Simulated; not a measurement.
A calculation on TaS2 (P6₃/mmc, No. 194; start mp-1072086), in a stacking with sulfur directly above sulfur across the gap between layers, which is not that of the known 2H phase, returned lattice constant a 3.312 Å, lattice parameter c 13.133 Å, equilibrium volume per atom 20.80 Å³/atom.

**Question.** Which level of theory produced these numbers?
A. LDA
B. PBE-D4
C. PBE
D. PBE-D3(BJ)

**Answer.** B, PBE-D4

The others give: PBE-D3(BJ) 3.302 Å, 12.939 Å, 20.36 Å³/atom; LDA 3.271 Å, 12.958 Å, 20.01 Å³/atom; PBE 3.341 Å, 14.886 Å, 23.98 Å³/atom.

Unless a cell is named, each level is at its own relaxed cell (LDA 20.01, PBE 23.98, PBE-D3(BJ) 20.36, PBE-D4 20.80 Å³/atom).

Caveats: the relaxation could not lower the start's symmetry, so the cell can be a saddle point above a distorted one (PBE-D3(BJ), LDA, PBE, PBE-D4). The program's density-functional and Hartree–Fock values are scalar-relativistic unless marked +SOC, with PAW data made under PBE.

A start named mp-… is a Materials Project structure, which can be a computed phase never made.
